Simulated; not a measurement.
Results of r²SCAN (PAW) for cubic perovskite RbZnF₃.

Numerical settings: plane-wave cutoff 560 eV, 8×8×8 k mesh, Fermi–Dirac smearing 0.01 eV, scalar-relativistic PAW data made under PBE.

The cell is scaled about its equilibrium volume:

```json
[
 {"V (Å³/atom)": "13.023", "P (GPa)": "5.95", "direct gap at Γ (eV)": "6.760", "smallest gap on the k mesh (eV)": "4.865"},
 {"V (Å³/atom)": "13.301", "P (GPa)": "3.74", "direct gap at Γ (eV)": "6.572", "smallest gap on the k mesh (eV)": "4.793"},
 {"V (Å³/atom)": "13.578", "P (GPa)": "1.76", "direct gap at Γ (eV)": "6.393", "smallest gap on the k mesh (eV)": "4.725"},
 {"V (Å³/atom)": "13.855", "P (GPa)": "0.00", "direct gap at Γ (eV)": "6.221", "smallest gap on the k mesh (eV)": "4.659"},
 {"V (Å³/atom)": "14.132", "P (GPa)": "-1.58", "direct gap at Γ (eV)": "6.056", "smallest gap on the k mesh (eV)": "4.596"},
 {"V (Å³/atom)": "14.409", "P (GPa)": "-2.98", "direct gap at Γ (eV)": "5.898", "smallest gap on the k mesh (eV)": "4.535"},
 {"V (Å³/atom)": "14.686", "P (GPa)": "-4.23", "direct gap at Γ (eV)": "5.745", "smallest gap on the k mesh (eV)": "4.475"}
]
```

The fundamental gap (4.66 eV at the equilibrium volume, with added k points) lies elsewhere than Γ–Γ.

Spin–orbit coupling is not included.
